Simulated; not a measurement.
Start of a relaxation of zinc blende HgS, (111) cell, strained to ZnSe (HgS held in this type, which need not be the stable form; held in plane at the lattice of ZnSe):

```
CELL_PARAMETERS angstrom
      4.05376     0.00000     0.00000
     -2.02688     3.51066     0.00000
      0.00000     0.00000    10.72324
ATOMIC_POSITIONS crystal
  Hg 0.00000 0.00000 0.00000
  S  0.00000 0.00000 0.25000
  Hg 0.33333 0.66667 0.33333
  S  0.33333 0.66667 0.58333
  Hg 0.66667 0.33333 0.66667
  S  0.66667 0.33333 0.91667
```

These are PBE (plane waves to 420 eV, PAW) values and carry that method's errors. No spin–orbit coupling. Its k-point mesh 9×9×3, Fermi–Dirac width 0.01 eV.

Held fixed: cell quantities a, b, angles; free forces relaxed under 0.01 eV/Å.

Problem. What does it relax into, and how much energy is released?

Solution. The energy falls by 0.098 eV, and the end has space group R3m, which the start had and the run cannot lower.

```
CELL_PARAMETERS angstrom
      4.05376     0.00000     0.00000
     -2.02688     3.51066     0.00000
      0.00000     0.00000    10.77744
ATOMIC_POSITIONS crystal
  Hg 0.00000 0.00000 0.00748
  S  0.00000 0.00000 0.24252
  Hg 0.33333 0.66667 0.34081
  S  0.33333 0.66667 0.57586
  Hg 0.66667 0.33333 0.67414
  S  0.66667 0.33333 0.90919
```
